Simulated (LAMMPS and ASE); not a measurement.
Interatomic potentials scored against PBE on 5 thermal frames of In (bct), 36 atoms, from DFT MD at 300 K and 7 GPa (started from the crystal; by its diffusion the run was solid). The cell, 9.14 × 9.13 × 10.48 Å for 3×3×2 bct cells, is much longer along c, relative to a, than real indium's, so the scores are for a strained crystal.

Reference: DFT, PBE, plane waves, the unnamed code's default PAW set, run with the unnamed code on a 2x2x2 k-mesh shifted by half a step, whose own sampling error enters the misses (most for metals); rms force 0.32 eV/Å, static pressure 6.9 GPa, which carries the basis error of a finite cutoff. Potentials ran in LAMMPS and ASE. The MPtrj networks were trained on PBE and PBE+U, and their training set holds relaxations of crystals, many of these compositions among them. Potentials trained on another functional, or fitted to measurement, also carry the gap between that and the reference.

- SNAP InP_JCPA2020.snap: classical MD, LAMMPS pair style snap, file InP_JCPA2020.snap (outside the ground it was made for)
- CHGNet r2SCAN: CHGNet transfer-learned on r2SCAN data
- SevenNet-l3i5: SevenNet-l3i5, trained on MPtrj
- CHGNet 0.3.0: CHGNet 0.3.0, trained on MPtrj (PBE and PBE+U)
- fitted Lennard-Jones: Lennard-Jones 12-6 pair potential, with sigma and epsilon fitted to these very forces
- SevenNet-0: SevenNet-0, trained on MPtrj

```tsv
potential	force RMSE (eV/Å)	RMSE over rms force	force correlation	relative energy RMSE (meV/atom)	static pressure miss (GPa)
SNAP InP_JCPA2020.snap	0.81	2.51	0.72	24	+66.5
CHGNet r2SCAN	0.31	0.97	0.28	2.3	-2.4
SevenNet-l3i5	0.12	0.39	0.98	1.1	-0.1
CHGNet 0.3.0	0.22	0.70	[?]	1.5	-0.0
fitted Lennard-Jones	0.11	0.34	[?]	1.6	-4.1
SevenNet-0	0.11	0.36	0.98	0.75	[?]
```

Q: What belongs in the gaps?

A: 
- fitted Lennard-Jones, force correlation: 0.94
- CHGNet 0.3.0, force correlation: 0.95
- SevenNet-0, static pressure miss (GPa): -0.2
